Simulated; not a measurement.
MgSe, response to strain

The reference is MgSe in the rock salt structure (space group Fm-3m, No. 225; a = 5.4724 Å).

Strains are applied to the cell and any free atomic positions relax.

The values are results of an electronic-structure code, r2SCAN, PAW, cutoff 500 eV, no spin-orbit coupling, not measurements.

```tsv
isotropic strain (%)	pressure (GPa)
0	0.0
0.5	-1.0
1	-1.9
1.5	?
2	-3.5
2.5	-4.2
3	-4.9
```

**Question.** Fit P = P₀ − Bδ + Cδ² with δ = (1 + ε)³ − 1 to the rows shown and predict the withheld row.

**Answer.** Least squares on the printed values gives P₀ = 0.0 GPa, B = 66.0 GPa, C = 147 GPa (largest residual 0.0 GPa); this predicts -2.7 GPa, and the run gives -2.7 GPa, in agreement.

Whether these cells are dynamically stable was not tested.
